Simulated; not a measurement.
# Mn2CoS4 (space group I-4, No. 82; ferrimagnetic)

```
Mn2CoS4
1.0
   -2.61267     2.61267     5.13341
    2.61267    -2.61267     5.13341
    2.61267     2.61267    -5.13341
Mn Co S
2 1 4
Direct
  0.50000   0.50000   0.00000
  0.25000   0.75000   0.50000
  0.00000   0.00000   0.00000
  0.36288   0.87978   0.99684
  0.88295   0.36604   0.00316
  0.12022   0.11705   0.48309
  0.63396   0.63712   0.51691
```

Level of theory: PBE (PAW, without spin-orbit coupling). Γ-centred 12×12×12 mesh, Fermi–Dirac width 0.05 eV.

```json
{
 "volume_per_atom": "20.02 Å³",
 "density": "3.52 g/cm³",
 "band_gap": "zero",
 "magnetic_state": "ferrimagnetic",
 "total_energy": "-2362.150 eV/atom (σ→0; compares only within this code and set-up)"
}
```

The magnetic state is the one reached from the starting moments; another order can lie lower, and small cells can't hold many antiferromagnetic ones. The crystal is hypothetical: a defect-chalcopyrite prototype filled with these elements and relaxed. Stability against distortions was not tested. The cobalt moment was started parallel to those of manganese and turned antiparallel during the relaxation.
